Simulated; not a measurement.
Defect migration in wurtzite GaN: interstitial Li, charge state +1. The step: Li moves alone to another site; the atom moves 2.62 Å along (0.00, -0.01, 0.50) of the unit cell; the moving atom starts with neighbours 2 Ga at 2.35, Ga at 2.36, 2 Ga at 2.41, Ga at 2.41; 2 N at 1.96, N at 1.97 Å and ends with Ga at 2.34, Ga at 2.35, Ga at 2.36, 2 Ga at 2.41, Ga at 2.41; N at 1.95, 2 N at 1.96 Å. DFT values are from the program (plane-wave PAW, 420 eV unless said) in a cell of 72 host sites, spin-restricted, static, with no finite-size correction. The charge state is imposed; whether it is stable for some Fermi level was not computed. Sites that were not tried may lie lower. For the PBE band: the saddle point's order was not checked, and it lies on a symmetry element of the cell, where a band can be held.

```csv
Level,Forward barrier (eV),Cost of the band or of the saddle's single point
"CHGNet universal potential (has no charge state), its own band",0.79,-
"PBE, one k-point at (0.125, 0.250, 0.250), band relaxed",1.16,very roughly 20 core-minutes
"PBE, a 2×2×2 k-point mesh shifted by half a step along c, same geometries",1.16,very roughly 8 core-minutes
"r2SCAN at 500 eV, one k-point at (0.125, 0.250, 0.250), same geometries",…,about 5 core-minutes (a rough figure)
```

**Question.** Complete the blanks.

**Answer.** 
- r2SCAN at 500 eV, one k-point at (0.125, 0.250, 0.250), same geometries, Forward barrier (eV): 1.20

The program is an electronic-structure code.
